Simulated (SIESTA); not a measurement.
SIESTA run on Mg₃Sc (P6_3/mmc, 8 atoms in the cell): self-consistent single point.

Method: LDA PW92, numerical atomic orbitals DZP, PseudoDojo LDA standard norm-conserving potentials (rewritten from UPF to PSML) (SIESTA).

```yaml
crystal:
  lattice:
    - [6.27633, 0.00000, 0.00000]
    - [-3.13816, 5.43546, 0.00000]
    - [0.00000, 0.00000, 4.98828]
  atoms:
    - { symbol: Mg, position: [0.16662, 0.33324, 0.25000] }
    - { symbol: Mg, position: [0.83338, 0.66676, 0.75000] }
    - { symbol: Mg, position: [0.83338, 0.16662, 0.75000] }
    - { symbol: Mg, position: [0.16662, 0.83338, 0.25000] }
    - { symbol: Mg, position: [0.66676, 0.83338, 0.25000] }
    - { symbol: Mg, position: [0.33324, 0.16662, 0.75000] }
    - { symbol: Sc, position: [0.66667, 0.33333, 0.25000] }
    - { symbol: Sc, position: [0.33333, 0.66667, 0.75000] }
```

Reference input (self-consistent single point, DFT, GGA PBEsol, numerical atomic orbitals DZP, PseudoDojo PBEsol standard norm-conserving potentials (rewritten from UPF to PSML)): XC.functional = GGA; XC.authors = PBEsol; potentials = PseudoDojo PBEsol standard; PAO.BasisSize = DZP; PAO.EnergyShift = 0.005 Ry; MeshCutoff = 400 Ry; kgrid.MonkhorstPack = 4 4 5; OccupationFunction = FD; ElectronicTemperature = 100 meV; MaxSCFIterations = 150; SCF.Mixer.Method = Broyden; SCF.Mixer.Weight = 0.25. This run's input differs from it in these lines:

```diff
@@ -1,2 +1,2 @@
-# files in the folder: Mg.psml Sc.psml (PseudoDojo PBEsol standard)
+# files in the folder: Mg.psml Sc.psml (PseudoDojo LDA standard)
 SystemName  Mg3Sc
@@ -28,4 +28,4 @@
 
-XC.functional                GGA
-XC.authors                   PBEsol
+XC.functional                LDA
+XC.authors                   PW92
 PAO.BasisSize                DZP
```

The program printed (abridged):

```
        iscf     Eharris(eV)        E_KS(eV)     FreeEng(eV)     dDmax    Ef(eV) dHmax(eV)
   scf:    1   -12269.534516   -12305.044345   -12305.246587  1.613949 -4.377846  3.453163
   scf:    2   -12305.745506   -12305.516217   -12305.717822  0.133378 -4.304446  2.136952
   scf:    3   -12305.709481   -12305.624163   -12305.832185  0.032651 -4.360174  1.422451
   scf:    4   -12305.687290   -12305.664714   -12305.877705  0.069177 -4.395437  0.188936
   scf:    5   -12305.676884   -12305.672339   -12305.883403  0.017307 -4.390838  0.020830
   [... 4 lines left out ...]
   scf:   10   -12305.672516   -12305.672515   -12305.883536  0.000031 -4.393838  0.000266
   scf:   11   -12305.672516   -12305.672516   -12305.883536  0.000020 -4.393872  0.000200
   scf:   12   -12305.672516   -12305.672516   -12305.883536  0.000011 -4.393895  0.000141
   scf:   13   -12305.672517   -12305.672516   -12305.883536  0.000009 -4.393913  0.000117
SCF Convergence by DM+H criterion
max |DM_out - DM_in|         :     0.0000089583
max |H_out - H_in|      (eV) :     0.0001171468
SCF cycle converged after 13 iterations

Using DM_out to compute the final energy and forces

siesta: E_KS(eV) =           -12305.6725

siesta: E_KS - E_eggbox =    -12305.6725

siesta: Atomic forces (eV/Ang):
     1    0.000007    0.088025    0.000000
     2   -0.000007   -0.088028    0.000000
     3   -0.076230    0.044012    0.000000
     4    0.076228   -0.044010    0.000000
     5   -0.076229   -0.044018    0.000000
     6    0.076231    0.044020    0.000000
     7   -0.000014    0.000009   -0.000000
     8    0.000014   -0.000009   -0.000000
   Tot   -0.000000   -0.000000    0.000000
   Max    0.088028
   Res    0.044013    sqrt( Sum f_i^2 / 3N )
   Max    0.088028    constrained

   [... lines left out ...]
siesta: FreeEng =    -12305.883536
siesta: Cell volume =        170.173941 Ang**3
siesta:          30.68791944         33.69212441  kBar
   [... lines left out ...]

              0.001  -0.033   0.014

mulliken: Qtot =       82.000

Mulliken Atomic Populations:
Atom #   charge [q] valence [e]  Species
     1    -0.191758   10.191758  Mg
     2    -0.191758   10.191758  Mg
     3    -0.191758   10.191758  Mg
     4    -0.191758   10.191758  Mg
     5    -0.191758   10.191758  Mg
     6    -0.191758   10.191758  Mg
     7     0.575273   10.424727  Sc
     8     0.575276   10.424724  Sc
 Total    -0.000000
```

The run converged in 13 iterations. Against the reference run the pressure goes from 4.96 to 3.07 GPa and the largest force goes from 0.064 to 0.088 eV/Å.

The starting cell comes from a database of computed structures (which also holds hypothetical and non-ambient phases and stackings), without a prior relaxation at this level. Its lattice was rescaled by a random factor within 2.5 % of one. Values carry the incompleteness of an atom-centred basis. With a pressure of about 3 GPa the cell is away from its equilibrium volume at this level.

Cost on one core of a shared machine: roughly 30 s.
